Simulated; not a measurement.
Functionals compared on O on monolayer 1H MoS2, one in a 3x3 cell, started above a Mo atom that lies 1.6 Å below the top S atoms, in the program (plane waves, PAW). The structure was relaxed with PBE; the other rows are single points on it, each with its references at the same level. Cutoff 420 eV (500 eV for r2SCAN). The points keep PBE's geometry, so relaxation under the other functionals is left out. All rows used the mesh 2x2x1.

Host crystal: monolayer 1H MoS2, with a band gap (PBE, scalar-relativistic without spin-orbit coupling).

Slab: 28 atoms; k 2x2x1, smearing 0.01 eV, dipole-corrected; 1 atoms held, the rest relaxed; no symmetry held; spin-polarised, no spin-orbit, no U, no dispersion correction. The starting moment vanished. The oxygen moved sideways from its start and ended 1.58 Å from an S atom and 2.16 Å from a Mo atom. It is one chosen start, not shown to be the lowest state of the adsorbate. These notes are the PBE run's. r2SCAN: The program's check for a lower electronic state was not made. HSE06: The program's check for a lower electronic state was not made. Adsorption energies are against ½ O2(g). A negative adsorption energy means that the adsorbate is more stable on the surface than in its reference.

```
functional  adsorption energy (eV)  magnetic moment of the cell (μB)
----------  ----------------------  --------------------------------
PBE                           0.90                              0.00
RPBE                          1.22                              0.00
r2SCAN                        0.95                              0.00
HSE06                            …                              0.00
```

**Question.** Fill in the missing entries.

**Answer.** 
- HSE06, adsorption energy (eV): 1.09

The program is a code for electronic structure.
